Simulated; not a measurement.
Re (hcp (Mg type), P6_3/mmc), quasi-harmonic lattice dynamics with PBEsol. Spin-orbit coupling is not included.

| T (K) | α_a (10⁻⁶/K) | α_c (10⁻⁶/K) | C_P (J/mol/K) | bulk modulus B_T (GPa) | γ |
|---|---|---|---|---|---|
| 50 | 2.3 | 0.9 | 8.2 | 389 | 2.25 |
| 100 | 5.2 | 1.9 | 18.1 | 387 | 2.34 |
| 200 | 7.1 | 2.1 | 23.4 | 383 | 2.36 |
| 300 | 7.8 | 1.9 | ___ | 378 | 2.37 |
| 350 | 8.1 | 1.7 | 25.3 | 376 | 2.38 |
| 450 | 8.6 | 1.4 | 25.9 | 372 | 2.39 |
| 500 | 8.8 | 1.2 | 26.2 | 370 | 2.40 |
| 600 | 9.3 | 0.8 | ___ | 365 | 2.41 |

**Question.** Some entries are withheld; supply them.

**Answer.** 
- 300, C_P (J/mol/K): 24.9
- 600, C_P (J/mol/K): 26.7

The crystal is held in this phase throughout; melting and phase transitions are not modelled.

The PAW data sets were generated under PBE and serve the other functionals too.
